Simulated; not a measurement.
# PBE against PBEsol: BaTiO3, Ba vacancy

Take a 15-atom supercell of BaTiO3 in the cubic perovskite structure (space group Pm-3m, No. 221; a = 4.019 Å) at its relaxed geometry as the base.

(Cell as relaxed with PBE.)

Levels (PAW, earlier PAW set): PBE (420 eV, without spin-orbit coupling); PBEsol (420 eV, no spin-orbit coupling).

Each level relaxes its own structure.

The change: one Ba atom is removed, atoms relaxed at fixed cell, starting from a slightly rattled geometry.

```json
[
 {"quantity": "largest displacement of a host atom from its site in the perfect cell", "PBE": "0.18 Å", "PBEsol": "0.12 Å"},
 {"quantity": "pressure", "PBE": "-1.3 GPa", "PBEsol": "-2.9 GPa"}
]
```

PBE's largest displacement of a host atom from its site in the perfect cell lies 0.06 Å above PBEsol's; PBE's pressure lies 1.6 GPa above PBEsol's. Neither level is exact; PBEsol is the comparison here, not a measurement.

BaTiO3 itself is non-magnetic; the vacancy cells were started from zero moments, and no magnetic starts were compared. In so small a cell the defect repeats every few ångströms: this is an ordered compound, not a dilute defect. The mesh was chosen for an insulator and is coarse for the gapless case. No Hubbard U is applied, and correlation can decide whether such a compound is a metal. Spin-polarised in the final run: PBE Ba vacancy and PBEsol Ba vacancy; the other runs are not. Many cubic perovskites are stable only at high temperature; the perfect cell was held cubic, without tilts or polar distortions. The vacancy cells were free to distort, and at both levels they settled in the polar space group Cm, with Ti atoms shifted in a common direction. The displacements and pressures therefore include the cubic host's own polar instability, not only the response to the missing Ba. This is not the structure that BaTiO3 has at room temperature and ambient pressure.
